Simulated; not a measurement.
Band structure of Ru (P1, 4 atoms in the cell).

```
CELL_PARAMETERS angstrom
      2.68608     0.00000     0.00000
     -1.34304     2.32621     0.00000
      0.00000     0.00000     8.64248
ATOMIC_POSITIONS crystal
  Ru 0.98266 0.97961 0.00325
  Ru 0.98933 0.00860 0.49273
  Ru 0.36360 0.70050 0.24872
  Ru 0.66442 0.31129 0.75530
```

Computed with PBE, PAW files (plane waves).

Settings: basis.ecutwfc = 420 eV; kpoints.mp_grid.grid = 7 7 2; hamiltonian.xc = pbe; hamiltonian.pseudopotentials = {kind: paw} (the program's default PAW files); scf.occupations.method = fermi_dirac; scf.occupations.width = 0.05 eV; kpoints.band_path.npoints = 8.

The starting cell was generated: these elements placed on a structure prototype, without a prior relaxation; it need not be a known phase or ordering of this composition. Its atoms were displaced at random from the sites of space group no. 194. Spin polarisation is off.

Levels in eV from the Fermi level, bands 29 to 36:
```json
[
 {"point": "Γ", "29": "-2.12", "30": "-1.97", "31": "-1.91", "32": "-0.91", "33": "-0.53", "34": "0.04", "35": "0.10", "36": "0.65"},
 {"point": "M", "29": "-0.61", "30": "1.63", "31": "1.63", "32": "1.75", "33": "1.87", "34": "1.94", "35": "2.12", "36": "2.17"},
 {"point": "K", "29": "-1.10", "30": "-0.96", "31": "0.11", "32": "0.35", "33": "1.05", "34": "1.18", "35": "1.38", "36": "1.45"},
 {"point": "A", "29": "-2.22", "30": "-2.14", "31": "-0.65", "32": "-0.61", "33": "-0.39", "34": "-0.28", "35": "-0.13", "36": "-0.07"},
 {"point": "L", "29": "-0.30", "30": "-0.06", "31": "0.87", "32": "1.07", "33": "1.64", "34": "1.83", "35": "2.08", "36": "2.12"},
 {"point": "H", "29": "-1.07", "30": "-0.99", "31": "-0.19", "32": "-0.10", "33": "1.22", "34": "1.34", "35": "1.61", "36": "1.65"}
]
```

Bands cross the Fermi level along this path, so the cell is metallic at this level.

Keys are those of the program.
